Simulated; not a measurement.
Functionals compared on the (111) surface of rutile IrO2 in its 1x1 cell (cut with top plane O, bottom plane O), outermost plane spacing 0.26 Å in the ideal cut, with 2 O a cell over the bulk's ratio, in the program (plane waves, PAW). The structure was relaxed with PBE; the other rows are single points on it. Cutoff 420 eV (500 eV for r2SCAN).

Model: 29-atom slab, Ir9O20, 9.6 Å thick at the start (thin: gaps and levels are the slab's own), 7x7x1 mesh, Fermi-Dirac 0.1 eV, dipole correction, all atoms relaxed; symmetry of the start imposed; no spin, no spin-orbit, no U. These notes are the PBE run's.

| functional | work function of the top face (eV) | rough cost of the single point |
|---|---|---|
| PBE | 6.05 | – |
| LDA | ___ | about 2.6 core-minutes (a rough figure) |
| PBEsol | 6.11 | about 3 core-minutes (a rough figure) |
| RPBE | 5.90 | roughly 4 core-minutes |
| r2SCAN | 6.28 | roughly 8 core-minutes |

Some entries are withheld; supply them.


- LDA, work function of the top face (eV): 6.43

The program is an electronic-structure code.
